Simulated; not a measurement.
The (320) surface of fcc La in its 1x1 cell, outermost plane spacing 0.73 Å in the ideal cut

Calculation: r2SCAN, at the PBE geometry (plane waves to 500 eV, PAW).

Model: 15-atom slab, 10.3 Å thick at the start (thin: gaps and levels are the slab's own), 8x4x1 mesh, Fermi-Dirac 0.1 eV, dipole correction, single point; on the structure that PBE left under its start's symmetry; no spin, no spin-orbit, no U.

```yaml
surface energy (mean of both faces): 0.87 J/m²
work_function_of_the_top_face: 2.80 eV
cost: very roughly 8 core-minutes
```
